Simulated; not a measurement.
Take BaTiO₃ in the cubic perovskite structure (space group Pm-3m, No. 221; a = 4.019 Å) as the base. Axes: x, y, z lie along the cube axes.

Method: PBE, no spin-orbit coupling.

Strains are applied to the cell and any free atomic positions relax.

One change was made to it. Results:

The energy hardly moves; the band gap drops by 0.017 eV to 1.77 eV; the smallest direct gap falls by 0.03 eV (1.90 eV → 1.87 eV).

### Question
Which change produced these results?
(A) tensor shear ε_xy = +1.00 %
(B) tensor shear ε_xy = +0.33 %
(C) tensor shear ε_xy = +1.33 %
(D) tensor shear ε_xy = +2.00 %
(E) tensor shear ε_xy = +1.67 %

### Answer
B, tensor shear ε_xy = +0.33 %. For comparison, the energy relative to the base in the other runs: tensor shear ε_xy = +1.67 % gives +5.4 meV/atom; tensor shear ε_xy = +1.33 % gives +3.4 meV/atom; tensor shear ε_xy = +2.00 % gives +7.7 meV/atom; tensor shear ε_xy = +1.00 % gives +1.9 meV/atom.

No phonon test of stability was made. All final runs are without spin polarisation. Many cubic perovskites are stable only at high temperature; tilts and polar distortions were not tested. This is not the structure that BaTiO3 has at room temperature and ambient pressure.
